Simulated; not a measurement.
SrCl2, pressure series

The reference is SrCl$_{2}$ in the fluorite structure (space group Fm-3m, No. 225; a = 7.041 Å).

Cell and atoms are relaxed at each pressure.

Calculations: Kohn–Sham DFT with the PBE functional, run with PAW and 420 eV plane waves, no spin-orbit coupling.

| pressure (GPa) | volume per atom (Å³/atom) |
|---|---|
| -2 | 31.161 |
| -1 | 30.026 |
| 0 | 29.089 |
| 0.3 | 28.854 |
| 1.5 | 27.932 |
| 3 | 26.990 |
| 5 | ? |
| 7.5 | 24.869 |
| 10 | 23.987 |

### Question
Fit the third-order Birch–Murnaghan form P(V) = (3B₀/2)[(V₀/V)^(7/3) − (V₀/V)^(5/3)]·[1 + (3/4)(B₀′ − 4)((V₀/V)^(2/3) − 1)] (squares taken in P) to the rows shown and predict the withheld row.

### Answer
Least squares on the printed values gives V₀ = 29.094 Å³/atom, B₀ = 33.9 GPa, B₀′ = 4.4; this predicts 25.939 Å³/atom, and the run gives 25.935 Å³/atom, 0.004 lower.

Load acts through the strain it causes; cell and atoms are relaxed under it. Whether these cells are dynamically stable was not tested. No other phases were tried under pressure.
